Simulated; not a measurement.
# By hand: formation energy of SnSiGeC (Pmm2) from the elements

This concerns the formation energy of SnSiGeC (Pmm2) from the elements. Reaction: C (graphite) + Si (diamond) + Ge (diamond) + Sn (white tin) → SnSiGeC (Pmm2). A negative value means that the right-hand side lies lower. The value is per atom of the solid.

SnSiGeC (Pmm2), 4 atoms in the cell; this is a structure built by hand that this text hasn't matched to a measured one. Conventional cell: a = 3.2181 Å, b = 3.9834 Å, c = 5.5904 Å, α = 90.00°, β = 90.00°, γ = 90.00°.

Setting: static, neutral cells (PAW) whose structures rest at the PBE+D3(BJ) level. The program runs with its default PAW set. Other levels take these structures. The lattices are those relaxed with PBE+D3(BJ), so at other levels the solids can be strained. A dispersion term (D3(BJ), or D4 for r2SCAN) was computed beside these levels and is taken off wherever the name lacks it. The runs are scalar-relativistic, without spin-orbit coupling.

Total energies of the cells in eV, at zero smearing width. They compare only within one column; the weights balance every element.

| cell | atoms | weight | r2SCAN |
|---|---|---|---|
| SnSiGeC (Pmm2) | 4 | +4 | -11230.40717 |
| C (graphite) | 4 | −1 | -1006.66207 |
| Si (diamond) | 2 | −2 | -1278.13086 |
| Ge (diamond) | 2 | −2 | -8605.80989 |
| Sn (white tin) | 2 | −2 | -12077.02965 |

r2SCAN: 4 × (-11230.40717) − (-1006.66207) − 2 × (-1278.13086) − 2 × (-8605.80989) − 2 × (-12077.02965) = 6.974 eV; dividing by 16 atoms gives 0.44 eV/atom.

What follows from the r2SCAN value: A formula unit of SnSiGeC has 4 atoms, so it forms with 0.4359 × 4 = 1.744 eV, or 168.3 kJ/mol at 96.485 kJ/mol per eV.
